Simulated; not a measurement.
AlAs (F-43m), r2SCAN with spin-orbit coupling, rigid bands. Band gap 1.72 eV, N_c = 1.77e19 cm⁻³ and N_v = 2.50e19 cm⁻³ at 300 K, conductivity masses of 0.330 mₑ (electrons) and 0.592 mₑ (holes). Take k_BT = 0.02585 eV.

**Question.** What thermal injection velocity √(2k_BT/πm) limits a ballistic channel?

**Answer.** 9.37e6 cm/s for electrons and 6.99e6 cm/s for holes, a ratio of √(m_h/m_e) = 1.34, for dilute carriers.

**Question.** Find the intrinsic carrier density and the intrinsic Fermi level.

**Answer.** n_i = √(N_c N_v) exp(−E_g/2k_BT) = 2.10e19 × exp(−33.27) = 7.5e4 cm⁻³. The level lies (k_BT/2) ln(N_v/N_c) = 4 meV from mid-gap (positive towards the conduction band). Each 0.1 eV added to the gap lowers n_i by a factor of 6.9.

**Question.** What built-in voltage has an abrupt junction with N_A = 1e16 and N_D = 1e17 cm⁻³, all dopants ionised?

**Answer.** V_bi = E_g/e − (k_BT/e) ln(N_c N_v/(N_A N_D)) = 1.72 − 0.02585 × 13.00 = 1.38 V, for the computed gap.

Rigid bands with the computed gap; masses take one relaxation time for all states. Geometry: cell and atoms relaxed with PBEsol.
